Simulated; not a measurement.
Start from BeO in the wurtzite structure (space group P6_3mc, No. 186; a = 2.712 Å, c = 4.405 Å). Axes: x lies along a and z along c of the hexagonal cell.

The values are results of PBE, no spin-orbit coupling, not measurements.

For the base:

```
Quantity                               Value
---------------------  ---------------------
Band gap                             7.45 eV
Valence-band top at Γ  0.00, -0.04, -0.04 eV
Pressure                            0.00 GPa
```

It is then changed as follows: the symmetric strain tensor [-0.0151 0.0077 0.0034; 0.0077 -0.0160 -0.0046; 0.0034 -0.0046 0.0170], atoms relaxed at fixed cell.

**Question.** What happens to the energy relative to the base?

**Answer.** The energy rises by 8.3 meV/atom.

**Question.** What does the calculation give for the band gap after the change?

**Answer.** The band gap decreases by 0.01 eV to 7.44 eV.

**Question.** What happens to the valence-band top at Γ?

**Answer.** The valence-band top at Γ (three highest levels, from the VBM) goes from 0.00, -0.04, -0.04 eV to 0.00, -0.10, -0.23 eV.

**Question.** What does the calculation give for the pressure after the change?

**Answer.** The pressure (mean of the normal stresses, compression positive) goes from zero to 3.26 GPa.

Stability against distortions was not tested.
